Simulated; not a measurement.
The reference is Ni in the fcc (Cu type) structure (space group Fm-3m, No. 225; a = 3.521 Å; ferromagnetic; relaxed with 0.1 eV smearing). Axes: x, y, z lie along the cube axes.

Calculations: Kohn–Sham DFT with the PBE functional, run with PAW and 420 eV plane waves, no spin-orbit coupling.

A first run, uniaxial strain ε_xx = +1.05 %, gives secant values C11 ≈ 270 GPa and C12 ≈ 150 GPa from its stress. A second run applies biaxial strain +2.25 %, plane normal [001], relaxed out of plane.

Problem. What does linear elasticity predict for −ε⊥/ε∥ in the second run, and what does the run give?

Solution. Linear elasticity: 2 C12/C11 = 1.11. The run gives 1.18; any difference comes from nonlinear terms at these strains and numerical noise.

Other magnetic orders, which the real material may have, were not ruled out. Whether these cells are dynamically stable was not tested.
